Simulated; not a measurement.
## Predicting a run: zincblende CdTe (F-43m), hydrostatic pressure (both signs)

Cell and atoms relaxed with PBEsol to each stress σ (compression positive); gaps by r2SCAN with spin-orbit coupling, rigid bands (plane waves, PAW). Unloaded cell: a = b = c = 4.589 Å, α = β = γ = 60.00°.

```tsv
σ (GPa)	ln(V/V₀) (%)	gap (eV)
0	0	1.006
-1.50	4.00	0.878
-1.00	2.57	0.923
-0.50	1.26	0.966
1.00	-2.29	1.080
2.00	-4.35	1.145
3.00	-6.25	1.206
```

**Question.** Fit E_g = 1.006 eV + aσ + bσ² and ε = cσ + dσ² to the loaded rows by least squares.

**Answer.** a = 0.0787 eV/GPa, b = -0.00412 eV/GPa²; c = -2.45 %/GPa, d = 0.127 %/GPa².

**Question.** One run was withheld, at σ = 0.50 GPa. Predict its gap and its ln(V/V₀), then set them beside the run.

**Answer.** E_g = 1.006 + (0.0787)(0.50) + (-0.00412)(0.50)² = 1.044 eV and ε = (-2.45)(0.50) + (0.127)(0.50)² = -1.19 %. The run gave 1.042 eV and -1.17 %, misses of 0.002 eV and 0.02 percentage points.

Gaps are resolved to about 0.01 eV; third decimals are kept for the arithmetic. Every relaxation keeps the zincblende phase (space group F-43m under this load), so a transition, a distortion that breaks the symmetry or fracture can't show.
